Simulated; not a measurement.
A computed series for AlN: alloy series

Start from AlN in the zinc blende structure (space group F-43m, No. 216; a = 4.370 Å).

The other end (x = 1) is GaN in the zinc blende structure (space group F-43m, No. 216): 11.37 Å³/atom, gap 2.17 eV; this end may not be an ambient phase.

Ga replaces a fraction x of Al; each row is one arrangement (x, atoms in the cell, starting space group or random), fully relaxed.

The values are results of Kohn–Sham DFT with the r2SCAN functional, run with PAW and 500 eV plane waves, no SOC, not measurements.

Notes on the quantities. bowing parameter b of this ordering: Eg = [1−x] Eg[0] + x Eg[1] − b x [1−x]. Eg is the smallest gap: in zinc blende AlN it is indirect, with the conduction band minimum at X (3.94 eV; the direct gap at Γ is 4.84 eV), in GaN direct at Γ. So b mixes two kinds of gap and is not the bowing of the direct gap.

```tsv
change	mixing energy	bowing parameter b of this ordering	shortest interatomic distance
base	–	–	1.892 Å
x(Ga) = 0.667, 6 atoms, I-4m2	+1 meV/atom	-0.8 eV	(withheld)
x(Ga) = 0.75, 8 atoms, Cm	+1 meV/atom	-0.6 eV	1.885 Å
x(Ga) = 0.75, 8 atoms, R3m	+4 meV/atom	0.0 eV	1.885 Å
```

### Question
Some entries are withheld; estimate them.

### Answer

- x(Ga) = 0.667, 6 atoms, I-4m2, shortest interatomic distance: 1.895 Å

These are small ordered cells, not random alloys; other orderings at the same x differ. No phonon test of stability was made. This is not the structure that AlN has at room temperature and ambient pressure. This is not the structure that GaN has at room temperature and ambient pressure.
